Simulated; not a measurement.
## Point defects in Al2Cu

Take a 24-atom supercell of Al$_{2}$Cu (space group I4/mcm, No. 140; a = 6.002 Å, c = 4.814 Å) at its relaxed geometry as the base.

One neutral defect a cell, atoms relaxed at fixed cell.

The values are results of PBEsol (PAW; 420 eV plane waves; spin-orbit coupling left out), earlier PAW set, not measurements.

| case | largest displacement of a host atom from its site in the perfect cell | pressure |
|---|---|---|
| perfect supercell | – | 0.0 GPa |
| Cu on a Al site (antisite), symmetric start | 0.12 Å | -1.4 GPa |
| B on a Al site, symmetric start (B itself, not counted as a host atom, relaxes far off the site) | 0.11 Å | -1.7 GPa |
| Al on a Cu site (antisite) | (withheld) | (withheld) |

### Question
Complete the table.

### Answer

- Al on a Cu site (antisite), largest displacement of a host atom from its site in the perfect cell: 0.09 Å
- Al on a Cu site (antisite), pressure: 2.5 GPa

The cell is small, so the values are those of an ordered compound at a high defect concentration; dilute-limit values will differ. Defects with a symmetric start kept the site's symmetry and may sit on a saddle; the others started slightly shaken. All final runs are without spin polarisation.
